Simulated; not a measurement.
Start from C in the diamond structure (space group Fd-3m, No. 227; a = 3.5538 Å). Axes: x, y, z lie along the cube axes.

Method: PBEsol, PAW, 420 eV (no SOC).

For the base:

- Volume per atom: 5.61 Å³
- Pressure: 0.00 GPa
- Valence-band top at Γ: 0.00, 0.00, 0.00 eV

Perturbation: biaxial strain +1.13 %, plane normal [110], relaxed out of plane (Cartesian); in-plane vectors clamped, the third vector and the atoms free.

Task: What does the calculation give for the volume per atom, pressure, energy relative to the base and valence-band top at Γ after the change?

Result: The volume per atom grows by 0.12 Å³ (5.61 Å³ → 5.73 Å³); the pressure (mean of the normal stresses, compression positive) goes from zero to -9.00 GPa; the energy goes up by 5.4 meV/atom; the valence-band top at Γ (three highest levels, from the VBM) changes from 0.00, 0.00, 0.00 eV to 0.00, -0.04, -0.12 eV.

A biaxial case was relaxed in a doubled cell and then solved in the primitive one. The levels and masses belong to the bands next to the band gap. No phonon test of stability was made.
